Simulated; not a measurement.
Structures of equal composition on the (111) surface of germanium: B on one of 4 surface atoms, no caps; B on one of 4 atoms under the surface, no caps. The slabs share one bottom face, and each structure is named by its start. These are constructed structures in small cells; real faces may alloy, dewet or reconstruct in larger ones, and not all known structures of the face are among them. Slabs of 32 host sites in a 2x2 cell, eight atoms held fixed, Fermi-Dirac smearing of 0.025 eV. Bottom of the slabs: built like the top, H on every dangling bond, free. Relaxed from the named starts with such symmetry as they have, on meshes of like density; energies extrapolated to zero smearing; no spin-orbit coupling, no U. Spin-polarised runs, if any, are marked in brackets, and their order is one that fits the cell; the others ran without spin. Where a second, spin-polarised start was run, the lower counts.

Computed with PBE (plane waves to 420 eV, PAW).

Problem. Order them by energy per 1x1 cell (lowest first) at the level PBE.

Solution. B on one of 4 atoms under the surface, no caps (0.000 eV (like top atoms buckled by 1.2 Å) [spin start, no net moment], no gap over 0.04 eV on the mesh), B on one of 4 surface atoms, no caps (0.157 eV [spin, 2.4 μB a cell], no gap over 0.04 eV on the mesh)
